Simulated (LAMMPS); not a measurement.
MD of HfO2 (fluorite) with 8 % of Hf sites Gd at zero pressure over temperature, 758 atoms (Gd20Hf236O502, with empty O sites that balance the charge of Gd3+); each row names its start.

Method: classical MD, Buckingham potential of Lewis and Catlow, J. Phys. C 18, 1149 (1985), first set, used with rigid ions (no shells), PPPM sums, short-range terms cut at 10 Å, modified for these runs by an r^-4 repulsive force inside the short-range force's maximum, run in LAMMPS.

```csv
"T (K), start",state,volume,enthalpy,"first peak of g(r), Hf-O",coordination number of Hf by O
"1000, crystal",crystal; no diffusion seen in 100 ps,11.576 ± 0.001 Å³/atom,-35.9903 ± 0.0008 eV/atom,"2.18 Å, height 6.9",7.85 (counted to 3.30 Å)
"1200, crystal","crystal in place, with slow or partial motion within 100 ps",11.6224 ± 0.0010 Å³/atom,-35.9378 ± 0.0009 eV/atom,"2.17 Å, height 6.5",7.85 (counted to 3.38 Å)
"1500, crystal","crystal in place, with slow hops of O within 100 ps",11.6976 ± 0.0006 Å³/atom,-35.8542 ± 0.0007 eV/atom,"2.16 Å, height 5.8",7.85 (counted to 3.34 Å)
"2000, crystal","crystal in place, with slow hops of O within 100 ps",11.824 ± 0.002 Å³/atom,-35.719 ± 0.001 eV/atom,"2.15 Å, height 5.2",7.85 (counted to 3.34 Å)
"2500, crystal",superionic: O diffuses in a host lattice that stays in place,11.966 ± 0.002 Å³/atom,-35.5746 ± 0.0009 eV/atom,"2.13 Å, height 4.9",7.85 (counted to 3.34 Å)
```

Caution: the potential ionic pair potential lewis1985a is fitted to static crystal properties with a polarisable anion, which is rigid here.

Caution: the random arrangement on this lattice is imposed, and need not be a phase that exists in equilibrium.

Caution (rows 1000, crystal; 2500, crystal): a run this short can hold a crystal over, or a liquid under, the potential's own melting point, which these runs don't give.

States go by the mean squared displacement: a species diffuses where it passes 1.5 Å², still rises and gives D over 1e-6 cm²/s; a crystal has left its structure where atoms lie 0.35 Å off their sites on average or a cubic box changes its shape by 3 %, or the axial ratios of another lie 8 % off the starting cell's, which the potential's own relaxation can also do.

Enthalpies count from separated ions, not from neutral atoms. Errors shown are sampling errors alone.
